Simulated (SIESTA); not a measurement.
# Short convergence ladders for Sc (P-3m1, 2 atoms in the cell)

```
Sc
1.0
    1.65996    -2.87514     0.00000
    1.65996     2.87514     0.00000
    0.00000     0.00000     5.28581
Sc
2
Direct
  0.33333   0.66667   0.25946
  0.66667   0.33333   0.75000
```

Base method: GGA PBE, numerical atomic orbitals DZP, PseudoDojo PBE standard norm-conserving potentials (rewritten from UPF to PSML) (SIESTA).

Base settings: XC.functional = GGA; XC.authors = PBE; potentials = PseudoDojo PBE standard; PAO.BasisSize = DZP; PAO.EnergyShift = 0.01 Ry; MeshCutoff = 400 Ry; kgrid.MonkhorstPack = 6 6 3; OccupationFunction = FD; ElectronicTemperature = 0.1 eV; MaxSCFIterations = 150.

**The width of Fermi-Dirac smearing**

In this ladder: kgrid.MonkhorstPack = 10 10 5.

Narrow widths need finer meshes than wide ones, so the last steps can hold mesh noise.

Only quantities that move along the ladder and can be compared are tabulated; pressure and forces are left out, as mesh noise rules them at narrow widths.

| ElectronicTemperature | free energy less the last step's (meV/atom) |
|---|---|
| 1 eV | -2287.22 |
| 0.5 eV | -651.80 |
| 0.3 eV | -249.48 |
| 0.2 eV | -115.49 |
| 0.1 eV | -26.41 |
| 0.05 eV | 0.00 |

Widest ElectronicTemperature that holds the free energy within 5 meV/atom: not settled: the last two steps still differ by 26 meV/atom, over half the tolerance, so the ladder does not show it.

**The width of Methfessel-Paxton smearing**

In this ladder: kgrid.MonkhorstPack = 10 10 5; OccupationFunction = MP; OccupationMPOrder = 1.

Narrow widths need finer meshes than wide ones, so the last steps can hold mesh noise.

Only quantities that move along the ladder and can be compared are tabulated; pressure and forces are left out, as mesh noise rules them at narrow widths.

```csv
ElectronicTemperature,free energy less the last step's (meV/atom)
1 eV,-30.14
0.5 eV,-15.21
0.3 eV,-5.75
0.2 eV,-2.85
0.1 eV,-0.48
0.05 eV,0.00
```

Widest ElectronicTemperature that holds the free energy within 5 meV/atom of the last step, with all finer ones: 0.2 eV; the step before is off by 5.7 meV/atom.

On the base run: the starting cell has typed, rounded lattice constants, without a prior relaxation at this level. Its lattice was rescaled by up to half a per cent. One atom was moved a little off its site on purpose. Values carry the incompleteness of an atom-centred basis. Without a gap this mesh is coarse (it stands for a supercell whose shortest vector is 16 Å).

Left out of this page: 4 runs of the series outside the window shown, repeating another row's setting, or not comparable.
